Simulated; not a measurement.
# Alloy series in MgSe

The reference is MgSe in the rock salt structure (space group Fm-3m, No. 225; a = 5.472 Å).

The other end (x = 1) is CaSe in the rock salt structure (space group Fm-3m, No. 225): 26.12 Å³/atom, gap 2.52 eV.

Ca replaces a fraction x of Mg; each row is one arrangement (x, atoms in the cell, starting space group or random), fully relaxed.

Calculations: r2SCAN/PAW, no SOC.

Candidates:
(a) x(Ca) = 0.667, 6 atoms, I4/mmm
(b) x(Ca) = 0.5, 8 atoms, I4_1/amd
(c) x(Ca) = 0.75, 8 atoms, Cmmm
(d) x(Ca) = 0.333, 6 atoms, I4/mmm

Before the change:

| Quantity | Result |
|---|---|
| Band gap | 2.48 eV |

Problem. Order them by band gap, highest first.

Solution. (b) x(Ca) = 0.5, 8 atoms, I4_1/amd (2.99 eV), (d) x(Ca) = 0.333, 6 atoms, I4/mmm (2.80 eV), (c) x(Ca) = 0.75, 8 atoms, Cmmm (2.67 eV), (a) x(Ca) = 0.667, 6 atoms, I4/mmm (2.62 eV)

These are small ordered cells, not random alloys; other orderings at the same x differ. No phonon test of stability was made.
